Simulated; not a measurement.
Starting structure for CF2 on the 1x1 (0001) surface of hexagonal WC (cut with top plane W), one in a 2x2 cell, started at the site 'bridge W-W (span 2.9 Å)'.

Host crystal: hexagonal WC, a metal or without a clear band gap (PBE).

```xyz
31
Lattice="5.8441 0.0000 0.0000 -2.9221 5.0611 0.0000 0.0000 0.0000 28.0000" Properties=species:S:1:pos:R:3 pbc="T T T"
W      0.0000     0.0000     9.7753
W     -1.4610     2.5306     9.7753
W      2.9221     0.0000     9.7753
W      1.4610     2.5306     9.7753
C      1.4610     0.8435    11.1335
C      0.0000     3.3741    11.1335
C      4.3831     0.8435    11.1335
C      2.9221     3.3741    11.1335
W      0.0000     0.0000    12.5749
W     -1.4610     2.5306    12.5749
W      2.9221     0.0000    12.5749
W      1.4610     2.5306    12.5749
C      1.4610     0.8435    14.0000
C      0.0000     3.3741    14.0000
C      4.3831     0.8435    14.0000
C      2.9221     3.3741    14.0000
W      0.0000     0.0000    15.4251
W     -1.4610     2.5306    15.4251
W      2.9221     0.0000    15.4251
W      1.4610     2.5306    15.4251
C      1.4610     0.8435    16.8665
C      0.0000     3.3741    16.8665
C      4.3831     0.8435    16.8665
C      2.9221     3.3741    16.8665
W      0.0000     0.0000    18.2247
W     -1.4610     2.5306    18.2247
W      2.9221     0.0000    18.2247
W      1.4610     2.5306    18.2247
C      2.1915     1.2653    20.1447
F      3.2515     1.2653    20.9447
F      1.1315     1.2653    20.9447
```

Computed with PBE (plane waves to 420 eV, PAW).

Slab: 31 atoms, 8.4 Å thick at the start under the adsorbate (thin: gaps and levels are the slab's own); k 6x6x1, smearing 0.1 eV, dipole-corrected; 12 atoms held, the rest relaxed; no symmetry held; no spin, no spin-orbit, no U, no dispersion correction. Held atoms (counted from 1): 1, 2, 3, 4, 5, 6, 7, 8, 9, 10, 11, 12.

Q: Which atoms move most when this structure relaxes, how far, and what energy is gained?

A: the energy falls by 2.65 eV; the adsorbate came apart. At the end it is bonded to 4 W. In PBE it is, or lies within 0.03 eV of, the lowest of the starts that converged. Moves over a fifth of the largest (Å, atoms counted from 1):

| atom | Δx | Δy | Δz |
|---|---|---|---|
| F31 | -1.12 | -1.26 | -0.67 |
| F30 | -0.66 | 0.23 | -0.03 |
| C29 | 0.30 | 0.17 | -0.56 |

Path of the relaxation:

| step | E − E_final (eV) | largest force component (eV/Å) |
|---|---|---|
| 1 | 2.648 | 2.801 |
| 4 | 1.810 | 0.400 |
| 6 | 1.579 | 0.764 |
| 9 | 1.145 | 1.239 |
| 11 | 0.306 | 0.952 |
| 15 | 0.025 | 0.358 |
| 17 | 0.005 | 0.179 |
| 20 | 0.000 | 0.012 |
